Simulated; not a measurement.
Starting geometry of a relaxation of a model of amorphous zirconia (Zr₄₀O₈₀), as a machine-learned potential (CHGNet) left it. It is a model cell: composition and starting density were chosen by hand, and all elements were melted together.

```xyz
120
Lattice="11.5405 0.0000 0.0000 0.0000 11.5405 0.0000 0.0000 0.0000 11.5405" Properties=species:S:1:pos:R:3 pbc="T T T"
Zr     3.4029     9.2569     7.5823
Zr     6.6209     3.5148    11.2261
Zr     1.5478     8.7862    11.0432
Zr     4.6237     0.5956     8.9652
Zr    10.8832     0.5896     6.7441
Zr     2.5694     8.1582     2.7760
Zr     6.6544     7.3458     3.1269
Zr     9.4017     5.4201     1.5476
Zr     7.2886     6.5256     9.8447
Zr     2.8842    11.0438     1.2733
Zr     4.9952     3.9044     8.0335
Zr     1.5496     4.1482     3.8529
Zr     9.6660     8.7407     1.0770
Zr     6.7961     9.5004     7.4359
Zr     4.8521     9.9828     4.5987
Zr     0.0004    10.6127     3.6958
Zr     2.2889     6.2504     8.8945
Zr     8.7816     6.8397     6.6637
Zr     8.9284     0.3270     1.6153
Zr    10.5425     5.7198     9.5740
Zr    11.1490     7.1823     3.7531
Zr     2.7249     0.8584     6.0889
Zr     5.9483     1.3488     2.4375
Zr     0.9990     3.6796     7.0698
Zr     6.3116     1.4295     5.9237
Zr     4.4041     4.1440     2.8352
Zr     8.4751    10.2469     4.5340
Zr     5.8487     9.8076     0.2074
Zr     3.3566     3.0737    11.2784
Zr     7.0599     4.4577     4.9202
Zr     8.8435     3.2654     7.6539
Zr    10.0149     3.6117     4.5077
Zr     1.1645     0.7373     9.6016
Zr     4.6438     6.7620     0.1481
Zr     7.8840     0.5123     9.5005
Zr    10.1829     9.3798     9.0320
Zr     4.2471     6.5510     5.6275
Zr     1.2324     5.6638     0.7156
Zr     9.8568     2.6933    10.9660
Zr     0.6370     1.9458     1.7113
O      3.6724     5.0989     1.1444
O      7.9729     2.6056     9.7563
O      0.0447     2.6170     3.6325
O      0.2995     1.9472    10.9918
O      9.1326     1.1249     7.8660
O      6.1850     8.0844    10.6697
O      9.3367     0.5896    10.9222
O      0.2848     4.6583     5.4113
O      8.2948     7.1267     1.9698
O      1.0466     1.6428     7.6601
O     10.7006     5.1484     3.1696
O      5.7868     5.5203     3.5040
O     10.2336    10.5512     5.6840
O      7.1908     7.5681     8.0934
O      2.9807     4.4535     7.8702
O      0.5128     5.4012     8.1629
O      8.8881     4.7044     6.0364
O      8.2744    10.0472     8.9370
O      0.7842     6.7881    10.4224
O      6.7233     9.1995     3.8540
O      2.1887     2.8247     5.6283
O     11.3631    10.9313     8.4307
O      8.7509     5.4288     8.4594
O      8.5038     4.0682     0.2985
O     10.5183    10.5199     1.5292
O      7.3889     0.1662     3.1526
O      2.9187     1.7067     9.7667
O     10.3999     3.5828     9.1418
O      5.4161     8.0863     1.6009
O      4.4432     1.9209     7.2052
O      9.0569     6.8131    10.8709
O      6.7766     3.1741     7.1196
O      6.2805     4.7829     9.3626
O      3.5053    10.0560     3.0456
O      0.9228     0.2229     5.3107
O      5.0905     2.9497     1.1238
O      2.5966     1.5467     0.8194
O     10.9321     7.0783     1.4870
O      2.8512    11.3407     8.0590
O     10.1322     2.0450     1.4406
O      4.2621     7.8485     4.0286
O      8.3880     4.3264     3.2827
O      2.9188     7.1753     7.0077
O      9.8704     8.8966     3.3630
O     10.8712     4.7942     0.0056
O     10.3972     7.0335     5.5228
O      1.5982    10.8563    10.9157
O      7.3248     1.7361     0.9998
O      1.5075     9.4078     1.5308
O      6.0854    11.4795    10.4513
O      1.2696     3.8827     1.6732
O      7.4334     6.5814     5.0339
O      8.3182     8.8853     6.1991
O      8.1114     2.3748     5.2330
O      6.2777     5.5126     0.2112
O      7.9228     9.9494     0.8628
O      5.4650     5.1653     6.4095
O      6.8286    10.9310     5.7457
O      5.0027     9.9879     8.5660
O      5.0780     2.6606     9.9453
O      4.9784    11.4216     1.4749
O      2.1521     4.5748    10.6259
O      9.7872     0.1595     3.5732
O      4.6567     0.5911     4.7884
O      3.7731     9.6134    11.4867
O      1.2700     0.2257     2.5879
O     10.2399     7.5842     8.2956
O      3.3180     5.1627     4.4704
O      6.4509     0.5500     7.9130
O      5.8155     2.8868     3.9869
O     10.8945     9.0775    10.8613
O      2.1727     8.5195     9.0840
O      1.5123     6.2981     2.9647
O      1.0079     8.7073     4.0605
O      3.0053     2.8199     3.1838
O      2.5959     7.3385     0.7256
O      4.0848     6.4718     9.7894
O      5.1613     8.6071     6.3423
O      3.1601    10.2260     5.8074
O     10.5700     2.7012     6.4342
```

Level of theory: PBE, scalar-relativistic without spin-orbit coupling (plane waves to 420 eV, PAW). Sampling: the zone centre alone; Fermi-Dirac width 0.02 eV; no spin polarisation. The cell may change its shape at fixed volume.

Bonds are counted up to Zr-Zr 3.41 Å, Zr-O 2.76 Å, O-O 1.58 Å. Two cations that share two anions don't count as bonded, nor two that share one unless they lie closer than Zr-Zr 3.32 Å.

Q: What does the relaxation do?

A: The energy falls by 6 meV/atom in 13 steps, and the largest force component goes from 0.68 to 0.015 eV/Å. The run converged. Stress components of up to 0.1 GPa stay. Mean coordination at one set of cut-offs (metal atoms count anions alone where O, N, F or Cl are present): Zr 6.55 to 6.50, O 3.27 to 3.25.

Q: How do the atoms move (Å, apart from the cell's own change and a common shift)?

A: 
```
atom     dx     dy     dz
----  -----  -----  -----
O65   -0.16  -0.20  -0.28
Zr16   0.10   0.11   0.30
O67    0.13  -0.20   0.19
Zr13  -0.14  -0.14  -0.19
O71   -0.04   0.19  -0.13
O50   -0.06   0.11   0.18
O84   -0.21  -0.07   0.00
Zr23   0.16   0.00  -0.15
O103   0.10  -0.12  -0.15
O88    0.05  -0.07  -0.19
O104  -0.05  -0.03   0.19
O53   -0.06   0.19   0.03
O100  -0.06   0.18   0.04
O73    0.17   0.00  -0.08
O75    0.03   0.05   0.18
O117   0.03  -0.19   0.01
Zr19   0.09  -0.10  -0.13
O111   0.03  -0.10  -0.14
O49   -0.08  -0.14  -0.05
Zr5   -0.01   0.08   0.15
O66    0.09  -0.04  -0.11
O96   -0.09  -0.06  -0.10
O91   -0.14   0.02   0.05
Zr21  -0.08   0.09  -0.06
Zr22   0.11   0.02   0.06
O78   -0.12  -0.04   0.01
O52   -0.07   0.03   0.10
O47    0.07   0.02  -0.09
O114  -0.08   0.06  -0.06
O46   -0.11  -0.02  -0.04
O115  -0.06   0.10   0.00
O77   -0.02   0.01   0.11
O112   0.10  -0.01   0.06
O63    0.06   0.09  -0.03
O106  -0.11  -0.03   0.02
O107   0.05   0.02  -0.10
Zr8   -0.01  -0.08   0.08
O102   0.02  -0.07   0.08
O51   -0.05   0.02   0.10
Zr14   0.04   0.09  -0.05
O70    0.04   0.00   0.10
O83    0.10   0.00   0.05
O69   -0.08  -0.08  -0.01
Zr29   0.03  -0.03   0.10
Zr9   -0.01   0.07  -0.07
O41    0.02  -0.04   0.09
Zr27   0.03  -0.01  -0.09
O109   0.07  -0.07  -0.01
O61    0.04  -0.04   0.07
O68   -0.06   0.07   0.01
O113  -0.07   0.05  -0.03
Zr12  -0.06   0.07   0.00
Zr26   0.01  -0.04   0.08
O54    0.01   0.07  -0.05
Zr33   0.06   0.00   0.07
Zr36   0.04   0.01  -0.08
O118   0.03   0.08  -0.02
O105   0.01   0.09   0.01
O110   0.03  -0.07  -0.04
O62    0.06   0.03   0.04
Zr34  -0.02  -0.08   0.02
O108  -0.08   0.03   0.01
O60   -0.06   0.01  -0.05
O87   -0.04  -0.01   0.07
O45    0.00   0.06   0.05
O56    0.06   0.01   0.05
O92    0.04   0.01  -0.07
O93    0.03   0.05  -0.05
O81   -0.07   0.01   0.03
O119  -0.06  -0.05   0.01
Zr20   0.01   0.07  -0.02
O98    0.02   0.02  -0.07
Zr11   0.04   0.05   0.04
O85   -0.04   0.06  -0.02
O89    0.07  -0.02  -0.02
Zr31  -0.02   0.05   0.04
Zr18   0.01   0.05  -0.05
O76    0.06   0.02   0.03
O58    0.05   0.03  -0.04
O82    0.00  -0.07   0.01
Zr2    0.02   0.03  -0.06
O120  -0.01   0.04   0.05
Zr24   0.06   0.01   0.03
O95   -0.02  -0.01  -0.06
Zr28  -0.05  -0.03  -0.02
Zr4    0.02  -0.06   0.00
Zr17   0.06  -0.01   0.02
O48    0.02  -0.03   0.05
O116   0.00  -0.04  -0.04
Zr32   0.00  -0.03   0.05
Zr37  -0.02  -0.05  -0.03
O74   -0.05   0.00   0.02
O101   0.01   0.02   0.05
Zr38  -0.02  -0.04  -0.03
Zr25   0.05  -0.01   0.02
O57   -0.05   0.02   0.00
O43   -0.02  -0.02   0.04
Zr15  -0.05  -0.01   0.01
Zr1    0.05   0.00   0.00
Zr35   0.00  -0.01   0.04
Zr40  -0.04   0.01   0.02
O59    0.04  -0.02   0.01
Zr10   0.00   0.00   0.04
O94    0.03  -0.03   0.00
O86    0.00   0.03  -0.03
O44    0.02   0.04   0.00
O55    0.04   0.01   0.00
O79    0.03   0.02   0.00
O72   -0.01  -0.03   0.00
Zr39   0.01   0.00  -0.03
O80   -0.01  -0.02  -0.02
Zr6   -0.02  -0.02  -0.02
Zr30   0.01  -0.01  -0.02
O97    0.02   0.01  -0.01
O99    0.01   0.01  -0.02
Zr3   -0.02   0.01   0.00
O42    0.00   0.00  -0.02
O90   -0.01   0.00  -0.02
Zr7   -0.01  -0.01   0.01
O64    0.00  -0.01   0.00
```
